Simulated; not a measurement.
Consider a (001) superlattice of 19 double layers of AlP and 1 of GaP (both in the zinc blende type), in-plane lattice that of GaAs; the cell holds Al19P20Ga1.

Level of theory: PBE (plane waves to 420 eV, PAW). No spin–orbit coupling; PBE gaps are too small against experiment. Its k-point mesh 6×6×1, Fermi–Dirac width 0.01 eV.

Predict its period and gap.


* **period**: 52.61 Å
* **in-plane lattice vector**: 4.064 Å
* **strain of bulk AlP held on this lattice, in plane and along the normal**: +4.35 %, then -4.48 %
* **strain of bulk GaP held on this lattice, in plane and along the normal**: +4.38 %, then -3.78 %
* **PBE gap of the superlattice over the mesh and listed points off it**: 1.19 eV
